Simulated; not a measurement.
A 65-atom cell of P interstitial in zinc-blende GaP, charge +1, off equilibrium (a step of a relaxation). These are PBE, PAW (plane waves to 420 eV) values and carry that method's errors. 2×2×2 shifted k-points, no spin polarisation. The relaxation began from the geometry relaxed at the charge before, with small random moves. Other starts of this defect can end lower.

```
65
Lattice="11.015 0.000 0.000 0.000 0.000 -11.015 0.000 11.015 0.000" Properties=species:S:1:pos:R:3 pbc="T T T"
Ga    -0.019    -0.018     0.011
Ga    -0.037     2.724    -2.772
Ga     2.741     2.751     0.005
Ga     2.712    -0.025    -2.783
P      1.339     4.123    -1.368
P      1.214     1.221    -4.182
P      4.105     1.338    -1.365
P      4.701     4.726    -3.656
Ga    -0.029     5.502     0.026
Ga    -0.011     8.250    -2.731
Ga     2.716     8.301     0.060
Ga     2.690     5.665    -2.556
P      1.355     9.629    -1.360
P      1.374     6.880    -4.124
P      4.151     6.983    -1.267
P      4.113     9.621    -4.127
Ga    -0.127    -0.120    -5.537
Ga    -0.032     2.728    -8.264
Ga     2.533     2.498    -5.729
Ga     2.721    -0.029    -8.275
P      1.330     4.125    -6.918
P      1.356     1.368    -9.641
P      4.135     1.317    -6.929
P      4.112     4.122    -9.642
Ga    -0.010     5.490    -5.485
Ga    -0.022     8.235    -8.258
Ga     2.732     8.259    -5.509
Ga     2.739     5.495    -8.269
P      1.345     9.609    -6.890
P      1.356     6.873    -9.626
P      4.101     6.892    -6.903
P      4.120     9.637    -9.612
Ga     5.490    -0.023     0.014
Ga     5.675     2.673    -2.583
Ga     8.287     2.730     0.050
Ga     8.249    -0.007    -2.737
P      6.962     4.166    -1.282
P      6.879     1.368    -4.138
P      9.628     1.366    -1.361
P      9.618     4.120    -4.128
Ga     5.507     5.519     0.046
Ga     5.514     8.278    -2.748
Ga     8.255     8.257     0.012
Ga     8.270     5.524    -2.752
P      6.877     9.636    -1.360
P      6.914     6.923    -4.130
P      9.627     6.882    -1.357
P      9.585     9.590    -4.097
Ga     5.484    -0.025    -5.492
Ga     5.488     2.744    -8.280
Ga     8.259     2.742    -5.511
Ga     8.228    -0.020    -8.265
P      6.888     4.105    -6.905
P      6.867     1.360    -9.635
P      9.603     1.348    -6.893
P      9.631     4.120    -9.614
Ga     5.607     5.609    -5.625
Ga     5.504     8.268    -8.252
Ga     8.261     8.262    -5.502
Ga     8.264     5.506    -8.248
P      6.876     9.632    -6.869
P      6.889     6.891    -9.608
P      9.634     6.872    -6.862
P      9.622     9.627    -9.624
P      3.240     3.207    -3.645
```

**Question.** Which atoms (counted from 1) feel the largest forces, and how much energy is released by the end of this relaxation?

**Answer.** 
| atom | Fx | Fy | Fz | size (eV/Å) |
|---|---|---|---|---|
| P65 | 0.26 | 0.24 | 0.10 | 0.36 |
| Ga12 | -0.19 | 0.26 | 0.01 | 0.32 |
| P8 | -0.14 | -0.18 | -0.02 | 0.23 |
| Ga34 | 0.08 | -0.13 | 0.15 | 0.22 |
| Ga57 | 0.07 | 0.06 | -0.14 | 0.17 |
Relaxation lowers the energy by 0.055 eV.
